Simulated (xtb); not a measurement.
xtb 6.7.1, GFN2-xTB: Hf(F)2(acac)2 (CC1=CC(C)=[O]->[Hf]2([F])([F])([O]1)[O]C(C)=CC(C)=[O]->2), 31 atoms. The geometry is a generated start, not checked to be a minimum at this level.

```json
{
 "run_flags": "--grad",
 "method": "GFN2-xTB",
 "--acc": "1 (default)",
 "--etemp (K)": "300 (default)",
 "basis_functions": "88",
 "valence_electrons": "96"
}
```

Charge 0 and multiplicity 1 are set for this test and not shown to be the ground state.

One run each on 1 thread. Values of broydamp tried: 0.02, 0.05, 0.1, 0.2, 0.4 (default), 0.6, 0.8, 1.

Problem. Predict the course of the SCC iterations along this series.

Solution. Fewest SCC iterations, within one of each other: 0.1 with 17, 0.2 with 16. The count rises to 26 at 0.02. All converge to one solution.

```csv
broydamp,SCC iterations,end
0.02,26,same solution
0.05,21,same solution
0.1,17,same solution
0.2,16,same solution
0.4 (default),19,same solution
0.6,22,same solution
0.8,23,same solution
1,24,same solution
```
